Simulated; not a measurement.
Worked example: self-consistent single point of CaSi2Rh2 (I4mm, 5 atoms in the cell) in the unnamed code.

Method of the run: LDA (PW92), default PAW files made with PBE (plane waves; the unnamed code).

The change in words: lattice scaled by 0.98; basis.ecutwfc: 420 eV → 735 eV. Reference geometry:
```yaml
crystal:
  lattice:
    - [-2.05101, 2.05101, 5.01954]
    - [2.05101, -2.05101, 5.01954]
    - [2.05101, 2.05101, -5.01954]
  atoms:
    - { symbol: Ca, position: [0.00498, 0.00498, 0.00000] }
    - { symbol: Si, position: [0.62739, 0.62739, 0.00000] }
    - { symbol: Si, position: [0.37261, 0.37261, 0.00000] }
    - { symbol: Rh, position: [0.75000, 0.25000, 0.50000] }
    - { symbol: Rh, position: [0.25000, 0.75000, 0.50000] }
```

Reference input (self-consistent single point, DFT, LDA (PW92), plane waves, default PAW files made with PBE): basis.ecutwfc = 420 eV; kpoints.mp_grid.grid = 8 8 8; hamiltonian.xc = lda; hamiltonian.pseudopotentials = {kind: paw} (the program's default PAW files); scf.occupations.method = gaussian; scf.occupations.width = 0.1 eV. This run's input differs from it in these lines:

Unnamed-code input:
```diff
@@ -3,5 +3,5 @@
   lattice:
-    - [-2.05101400, 2.05101400, 5.01953800]
-    - [2.05101400, -2.05101400, 5.01953800]
-    - [2.05101400, 2.05101400, -5.01953800]
+    - [-2.00999400, 2.00999400, 4.91914700]
+    - [2.00999400, -2.00999400, 4.91914700]
+    - [2.00999400, 2.00999400, -4.91914700]
   atoms:
@@ -13,3 +13,3 @@
 basis:
-  ecutwfc: 420.0 eV
+  ecutwfc: 735.0 eV
 kpoints:
```

The program printed (abridged):

```
SCF iter   1: F=—  HF=-15552.440277 eV  |F-HF|=—  |Δ(HF+E_count)|=         —  Δρ=7.40e-3  dr2=3.88e-2  ethr=1.77e-3  ⟨swp⟩=7.2  Hψ=8712  notcnv=0
all-band conjugate gradients solve this SCF's bands
preconditioner: auto → Kerker (q_TF=auto, 2.542 Å⁻¹)
SCF iter   2: F=—  HF=-15552.434896 eV  |F-HF|=—  |Δ(HF+E_count)|=   5.38e-3  Δρ=3.93e-3  dr2=1.27e-2  ethr=7.45e-5  ⟨swp⟩=1.1  Hψ=2363  notcnv=0
   [... lines left out ...]
SCF iter   4: F=—  HF=-15552.432757 eV  |F-HF|=—  |Δ(HF+E_count)|=   1.29e-4  Δρ=3.96e-4  dr2=2.70e-4  ethr=1.33e-6  ⟨swp⟩=2.1  Hψ=2647  notcnv=0  defer=1
SCF iter   5: F=—  HF=-15552.432716 eV  |F-HF|=—  |Δ(HF+E_count)|=   4.17e-5  Δρ=1.03e-4  dr2=2.33e-5  ethr=5.19e-7  ⟨swp⟩=2.0  Hψ=1989  notcnv=0  defer=1
SCF iter   6: F=—  HF=-15552.432704 eV  |F-HF|=—  |Δ(HF+E_count)|=   1.22e-5  Δρ=2.28e-5  dr2=9.98e-7  ethr=4.48e-8  ⟨swp⟩=2.1  Hψ=2346  notcnv=0  defer=1
SCF iter   7: F=-15552.432703 eV  HF=-15552.432703 eV  |F-HF|=3.75e-8  |Δ(HF+E_count)|=   2.66e-7  Δρ=6.87e-6  dr2=5.25e-8  ethr=1.92e-10  ⟨swp⟩=7.3  Hψ=8858  notcnv=0
SCF 1 converged in 7 iterations: F = -15552.432703 eV  dr2 = 5.25e-8
Free energy (F): -15552.432703 eV
Internal energy: -15552.424111 eV  (E = F + TS)
E sigma→0 (E₀):  -15552.428407 eV
Entropy (-TS):   -0.008592 eV (-1.718 meV/atom)
Fermi energy:    13.973063 eV
--- Forces (eV/Å), atoms counted from 1 ---
  atom   1  Ca    -0.00000000    -0.00000000    -0.26703551
  atom   2  Si     0.00000000    -0.00000000    -0.23690288
  atom   3  Si    -0.00000000    -0.00000000     0.33863684
  atom   4  Rh     0.00000000    -0.00000000     0.08263461
  atom   5  Rh    -0.00000000    -0.00000000     0.08263461
--- Stress (GPa, compression-positive) ---
        0.732317       0.000000      -0.000000
        0.000000       0.732317      -0.000000
       -0.000000      -0.000000       0.838862
  P = ⅓ Tr σ = 0.7678 GPa (7.678 kbar)
  The stress holds the Pulay correction. Without it, at fixed plane waves, as pw.x and ABINIT print it: P = 0.7660 GPa
```

The run converged in 7 iterations. Against the reference run the free energy goes down by 25.0 meV/atom, the pressure goes from -7.97 to 0.77 GPa and the largest force goes from 0.326 to 0.339 eV/Å.

The starting cell comes from a database of computed structures (which also holds hypothetical and non-ambient phases and stackings), without a prior relaxation at this level. Its lattice was rescaled by up to half a per cent. One atom was moved a little off its site on purpose. For this run, on top of that: lattice scaled by 0.98. Spin polarisation is off. The unnamed code's pressure includes its estimate of the finite-basis (Pulay) stress.
